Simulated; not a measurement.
Starting structure for a constructed model of the (111) surface of fcc Cu, a pseudomorphic layer of Cr in the other hollow (bottom of the slab: a bare face, its two planes held).

```yaml
crystal:
  lattice:
    - [2.56680, 0.00000, 0.00000]
    - [-1.28340, 2.22291, 0.00000]
    - [0.00000, 0.00000, 29.00000]
  atoms:
    - { symbol: Cu, position: [0.33333, 0.66667, 0.27776] }
    - { symbol: Cu, position: [0.66667, 0.33333, 0.35003] }
    - { symbol: Cu, position: [0.00000, 0.00000, 0.42230] }
    - { symbol: Cu, position: [0.33333, 0.66667, 0.49457] }
    - { symbol: Cu, position: [0.66667, 0.33333, 0.56683] }
    - { symbol: Cu, position: [0.00000, 0.00000, 0.63910] }
    - { symbol: Cr, position: [0.66667, 0.33333, 0.72224] }
```

Calculation: PBE (plane waves to 420 eV, PAW).

Set-up: 7 atoms, 12.9 Å thick at the start with caps and adatoms (thin: gaps and levels are the slab's own); mesh 17x17x1; 0.1 eV smearing; dipole correction on; 2 atoms held, the rest relaxed; symmetry of the start imposed; spin-polarised, no spin-orbit, no U. Cr was started at 3 μB, but the run ended non-magnetic, so the result is for a non-magnetic Cr layer; the 1x1 cell leaves no room for antiferromagnetic order within the layer, and a magnetic state may lie lower and relax differently. Held atoms (counted from 1): 1, 2.

Problem. Which atoms move most when this structure relaxes, how far, and what energy is gained?

Solution. the energy falls by 0.14 eV. In PBE it is, or lies within 0.01 eV a 1x1 cell of, the lowest of the 2 structures of its composition computed so far; subsurface sites and larger cells were not tried. Moves over a fifth of the largest (Å, atoms counted from 1):

```json
[
 {"atom": "Cr7", "Δx": "0.00", "Δy": "0.00", "Δz": "-0.27"}
]
```

Path of the relaxation:

```json
[
 {"step": "1", "E − E_final (eV)": "0.139", "largest force component (eV/Å)": "0.835"},
 {"step": "2", "E − E_final (eV)": "0.004", "largest force component (eV/Å)": "0.158"},
 {"step": "3", "E − E_final (eV)": "0.000", "largest force component (eV/Å)": "0.031"},
 {"step": "4", "E − E_final (eV)": "0.000", "largest force component (eV/Å)": "0.026"},
 {"step": "5", "E − E_final (eV)": "0.000", "largest force component (eV/Å)": "0.000"}
]
```
